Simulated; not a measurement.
## CdS (zinc blende type) under epitaxial strain on (001)

In-plane vectors held, the normal and the atoms relaxed at PBE; strains carry about 0.1 % of mesh error. Materials are held in the type named, stable or not.

Methods: PBE (plane waves to 420 eV, PAW); r2SCAN (plane waves to 500 eV, PAW); PBE with spin-orbit coupling (plane waves to 420 eV, PAW); HSE06 (plane waves to 420 eV, PAW); HSE06 with spin-orbit coupling (plane waves to 420 eV, PAW). Geometries and values that name no level are of the first. Values not marked SOC have no spin–orbit coupling; PBE gaps are too small against experiment. HSE06 ran on meshes of its own (5×5×3, 5×5×4, 4×4×3); its edges and gaps are taken over the mesh and over extra points off it, mostly where PBE has its edges.

```
in-plane lattice of  strain a1 (%)  strain a2 (%)  strain along the normal (%)  PBE gap (eV)  HSE06 gap (eV)  HSE06+SOC gap (eV)
-------------------  -------------  -------------  ---------------------------  ------------  --------------  ------------------
MgS                          -3.84          -3.84                        +5.24          0.98            1.99                   –
AlAs                         -3.31          -3.31                        +4.55          0.99            2.00                   –
ZnSe                         -3.25          -3.25                            …          0.99            2.00                   –
Ge                           -2.68          -2.68                            …          1.00            2.01                   –
CdS -1 %                     -1.00          -1.00                        +1.43          1.03            2.04                2.02
InP                          +0.59          +0.59                        -0.80          1.01            2.01                2.00
CdS +1 %                     +1.00          +1.00                        -1.39          0.98            1.98                1.97
HgS                          +1.13          +1.13                        -1.58          0.98            1.98                1.97
CdSe -3 %                    +1.44          +1.44                        -2.02          0.96            1.96                1.95
CdSe -2 %                    +2.48          +2.48                        -3.56          0.90            1.90                1.90
CdSe                         +4.57          +4.57                        -6.76          0.80            1.79                1.79
AlSb                         +5.09          +5.09                        -7.59          0.78            1.77                   –
CdSe +2 %                    +6.66          +6.66                       -10.07          0.71            1.69                1.69
CdSe +3 %                    +7.71          +7.71                            …          0.67            1.65                1.65
```

Task: What belongs in the gaps?

Result: 
- CdSe +3 %, strain along the normal (%): -11.79
- ZnSe, strain along the normal (%): +4.47
- Ge, strain along the normal (%): +3.72
